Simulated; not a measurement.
The reference is Ru in the hcp (Mg type) structure (space group P6_3/mmc, No. 194; relaxed with 0.1 eV smearing).

```
Ru
1.0
    2.72191     0.00000     0.00000
   -1.36096     2.35725     0.00000
    0.00000     0.00000     4.29398
Ru
2
Direct
  0.66667   0.33333   0.75000
  0.33333   0.66667   0.25000
```

Cartesian axes are those of the cell as printed.

Method: PBE/PAW, no SOC.

Base values:

```
Item                            Result
-----------------------------  -------
Pressure                       0.0 GPa
Shortest interatomic distance  2.661 Å
```

Modification: tensor shear ε_xz = +1.71 % (engineering shear γ = 0.0342), atoms relaxed at fixed cell.

Problem. What happens to the energy relative to the base?

Solution. The energy rises by 9.2 meV/atom.

Problem. Predict the new pressure.

Solution. The pressure (mean of the normal stresses, compression positive) goes from zero to 0.3 GPa.

Problem. What does the calculation give for the shortest interatomic distance after the change?

Solution. The shortest interatomic distance falls by 0.0363 Å, from 2.661 Å to 2.624 Å.

The cells carry an imposed strain or load. Stability against distortions was not tested. The final runs are not spin-polarised.
